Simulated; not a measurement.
Data:

```
CELL_PARAMETERS angstrom
      0.00000     3.56991     2.48751
      3.56991     0.00000     2.48751
      3.56991     3.56991     0.00000
ATOMIC_POSITIONS crystal
  Cd 0.00000 0.00000 0.00000
  Te 0.25000 0.25000 0.25000
```

Method: r2SCAN with spin-orbit coupling, rigid bands (plane waves, PAW). Condition of this run: uniaxial stress along [001] of 2.5 GPa (compression positive) (the target of the relaxation). Geometry: cell and atoms relaxed with PBEsol, then loaded as said. The zincblende cell gives way strongly under this load: its half-edge is 2.49 Å along z against 3.57 Å along x and y, far beyond the linear elastic range. The masses and gap belong to this heavily flattened, defect-free cell, not to slightly strained CdTe; a real crystal may yield or transform first.

Problem. What conductivity effective mass do dilute holes have at 300 K?

Solution. 0.60 (x), 0.60 (y), 0.153 (z) mₑ.

Problem. Predict the electron conductivity mass (n e² τ/σ) at 300 K, by direction if it differs.

Solution. 0.29 (x), 0.29 (y), 1.56 (z) mₑ.

Problem. And the band gap?

Solution. 0.56 eV at this level; semilocal functionals usually fall short of the measured gap.

Rigid bands, one relaxation time for all states, no polarons. Geometry: cell and atoms relaxed with PBEsol.
